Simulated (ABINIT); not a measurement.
ABINIT run on MgO (I4mm, 2 atoms in the cell): self-consistent single point

Computed with PBE, PAW (JTH v2.0 PBE PAW) (plane waves; ABINIT).

The input file:

```
# MgO, JTH v2.0 PBE PAW
pp_dirpath "./"
pseudos "Mg.GGA_PBE-JTH.xml, O.GGA_PBE-JTH.xml"
acell 3*1.0 Angstrom
rprim
         0.0000000000    2.0986850000    2.0986850000
         2.0986850000   -0.0000000000    2.0986850000
         2.0986850000    2.0986850000   -0.0000000000
natom 2
ntypat 2
znucl 12 8
typat 1 2
xred
         0.0119120000    0.0119120000    0.9880880000
         0.5000000000    0.5000000000    0.5000000000
ecut 48 Ry
pawecutdg 96 Ry
pawxcdev 0
ixc 11
occopt 3
tsmear 0.00073499
nband 13
kptopt 1
ngkpt 6 6 6
nshiftk 1
shiftk 0 0 0
nstep 80
tolvrs 1.0e-10
prtwf 0
prtden 0
prtvol 1
enunit 2
```

The program printed (abridged):

```
 Symmetries : space group I4 m m (#107); Bravais tI (body-center tetrag.)

 -outvars: echo values of preprocessed input variables --------
            acell      1.8897261329E+00  1.8897261329E+00  1.8897261329E+00 Bohr
             ecut      2.40000000E+01 Hartree
           enunit           2
              ixc          11
         kptrlatt        6    0    0      0    6    0      0    0    6
          kptrlen      3.36521159E+01
            natom           2
            nband          13
            ngfft          27      27      27
          ngfftdg          36      36      36
             nkpt          30
            nstep          80
             nsym           8
           ntypat           2
           occopt           3
        pawecutdg      4.80000000E+01 Hartree
         pawxcdev           0
            rprim      0.0000000000E+00  2.0986850000E+00  2.0986850000E+00
                       2.0986850000E+00 -0.0000000000E+00  2.0986850000E+00
                       2.0986850000E+00  2.0986850000E+00 -0.0000000000E+00
          spgroup         107
           tolvrs      1.00000000E-10
           tsmear      7.34990000E-04 Hartree
            typat      1  2
           useylm           1
             xred      1.1912000000E-02  1.1912000000E-02  9.8808800000E-01
                       5.0000000000E-01  5.0000000000E-01  5.0000000000E-01
            znucl       12.00000    8.00000

== DATASET  1 ==================================================================

 Exchange-correlation functional for the present dataset will be:
  GGA: Perdew-Burke-Ernzerhof functional - ixc=11
 Citation for XC functional:
  J.P.Perdew, K.Burke, M.Ernzerhof, PRL 77, 3865 (1996)

 Real(R)+Recip(G) space primitive vectors, cartesian coordinates (Bohr,Bohr^-1):
 R(1)=  0.0000000  3.9659399  3.9659399  G(1)= -0.1260735  0.1260735  0.1260735
 R(2)=  3.9659399  0.0000000  3.9659399  G(2)=  0.1260735 -0.1260735  0.1260735
 R(3)=  3.9659399  3.9659399  0.0000000  G(3)=  0.1260735  0.1260735 -0.1260735
 Unit cell volume ucvol=  1.2475799E+02 bohr^3
 Angles (23,13,12)=  6.00000000E+01  6.00000000E+01  6.00000000E+01 degrees

 Coarse grid specifications (used for wave-functions):

 getcut: wavevector=  0.0000  0.0000  0.0000  ngfft=  27  27  27
         ecut(hartree)=     24.000   => boxcut(ratio)=   2.10515

 Fine grid specifications (used for densities):

 getcut: wavevector=  0.0000  0.0000  0.0000  ngfft=  36  36  36
         ecut(hartree)=     48.000   => boxcut(ratio)=   2.05805

   2.59069307E+02                                ecore*ucvol(ha*bohr**3)

_setup2: Arith. and geom. avg. npw (full set) are     699.060     699.049

--- !BeginCycle
solver: {iscf: 17, nstep: 80, nline: 4, wfoptalg: 10, }
tolerances: {tolvrs: 1.00E-10, }
...

     iter   Etot(hartree)      deltaE(h)  residm     nres2
 ETOT  1  -78.001925677325    -7.800E+01 1.747E+01 1.324E+01
 ETOT  2  -79.854592029458    -1.853E+00 6.244E-02 3.302E+00
 ETOT  3  -79.843627492920     1.096E-02 1.942E-02 8.220E-01
 ETOT  4  -79.843353250091     2.742E-04 9.898E-03 3.865E-02
 ETOT  5  -79.843457331582    -1.041E-04 4.872E-04 5.391E-03
 ETOT  6  -79.843461599457    -4.268E-06 6.032E-04 1.083E-03
   [... 3 lines left out ...]
 ETOT 10  -79.843457406217     1.309E-09 2.972E-06 3.902E-07
 ETOT 11  -79.843457405879     3.382E-10 6.409E-07 2.724E-08
 ETOT 12  -79.843457405861     1.839E-11 2.021E-06 5.222E-09
 ETOT 13  -79.843457405859     1.890E-12 6.601E-07 2.048E-10
 ETOT 14  -79.843457405859    -1.421E-13 1.919E-06 6.497E-11

 At SCF step   14       nres2   =  6.50E-11 < tolvrs=  1.00E-10 =>converged.

 Cartesian components of stress tensor (hartree/bohr^3)
  sigma(1 1)= -2.18418880E-04  sigma(3 2)=  0.00000000E+00
  sigma(2 2)= -2.18418880E-04  sigma(3 1)=  0.00000000E+00
  sigma(3 3)= -2.50254692E-04  sigma(2 1)=  0.00000000E+00

 ----iterations are completed or convergence reached----

 reduced coordinates (array xred) for    2 atoms
       0.011912000000      0.011912000000      0.988088000000
       0.500000000000      0.500000000000      0.500000000000
 cartesian forces (eV/Angstrom) at end:
    1      0.00000000000000     0.00000000000000    -0.29244175322467
    2     -0.00000000000000    -0.00000000000000     0.29244175322467
 frms,max,avg= 1.6884132E-01 2.9244175E-01   0.000E+00  0.000E+00 -5.069E-04 e/A
 length scales=  1.889726132886  1.889726132886  1.889726132886 bohr
              =  1.000000000000  1.000000000000  1.000000000000 angstroms
 Fermi (or HOMO) energy (hartree) =   0.35260   Average Vxc (hartree)=  -0.39839
 Eigenvalues (hartree) for nkpt=  30  k points:
 kpt#   1, nband= 13, wtk=  0.00463, kpt=  0.0000  0.0000  0.0000 (reduced coord)
  -2.44799   -1.22497   -1.22497   -1.22496   -0.43040    0.20532    0.20544    0.20544
   0.38298    0.78874    0.78895    0.78895    0.93248
      occupation numbers for kpt#   1
   2.00000    2.00000    2.00000    2.00000    2.00000    2.00000    2.00000    2.00000
   0.00000    0.00000    0.00000    0.00000    0.00000
 prteigrs : prtvol=0 or 1, do not print more k-points.

 Fermi (or HOMO) energy (eV) =   9.59484   Average Vxc (eV)= -10.84069
 Eigenvalues (   eV  ) for nkpt=  30  k points:
 kpt#   1, nband= 13, wtk=  0.00463, kpt=  0.0000  0.0000  0.0000 (reduced coord)
 -66.61308  -33.33300  -33.33300  -33.33292  -11.71184    5.58692    5.59030    5.59030
  10.42151   21.46275   21.46832   21.46832   25.37417
 prteigrs : prtvol=0 or 1, do not print more k-points.

--- !EnergyTerms
comment             : Components of total free energy in Hartree
kinetic             :  1.13117828194005E+01
hartree             :  1.45019590693362E+01
xc                  : -4.27497613183215E+00
Ewald energy        : -4.75401986438220E+01
psp_core            :  2.07657483305369E+00
local_psp           : -4.78601534517136E+01
spherical_terms     : -8.05844451747969E+00
internal            : -7.98434560230570E+01
'-kT*entropy'       :  5.01759553343239E-16
total_energy        : -7.98434560230570E+01
total_energy_eV     : -2.17265093055243E+03
...

-Cartesian components of stress tensor (GPa)         [Pressure=  6.7383E+00 GPa]
- sigma(1 1)= -6.42610423E+00  sigma(3 2)=  0.00000000E+00
- sigma(2 2)= -6.42610423E+00  sigma(3 1)=  0.00000000E+00
- sigma(3 3)= -7.36274601E+00  sigma(2 1)=  0.00000000E+00

 Calculation completed.
```

The run converged in 14 iterations.

The starting cell has typed, rounded lattice constants, without a prior relaxation at this level. Its lattice was rescaled by up to half a per cent. One atom was moved a little off its site on purpose. With a pressure of about 7 GPa the cell is away from its equilibrium volume at this level.
